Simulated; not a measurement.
Take GaN in the zinc blende structure (space group F-43m, No. 216; a = 4.498 Å) as the base. Axes: x, y, z lie along the cube axes.

Level of theory: PBEsol, PAW, 420 eV (spin-orbit coupling left out).

Strains are applied to the cell and any free atomic positions relax.

One change was made to it. Results:

The band gap shrinks by 0.12 eV, from 1.70 eV to 1.58 eV; the energy rises by 2.2 meV/atom; the shortest interatomic distance increases by 0.010 Å to 1.958 Å; the pressure (mean of the normal stresses, compression positive) goes from zero to -2.73 GPa.

Task: What was done to the base?
A. uniaxial strain ε_zz = −3.00 %
B. uniaxial strain ε_zz = +1.50 %
C. uniaxial strain ε_zz = −2.00 %
D. uniaxial strain ε_zz = +2.00 %

Result: B, uniaxial strain ε_zz = +1.50 %. For comparison, the energy relative to the base in the other runs: uniaxial strain ε_zz = +2.00 % gives +3.8 meV/atom; uniaxial strain ε_zz = −2.00 % gives +3.9 meV/atom; uniaxial strain ε_zz = −3.00 % gives +8.8 meV/atom.

No phonon test of stability was made. This is not the structure that GaN has at room temperature and ambient pressure.
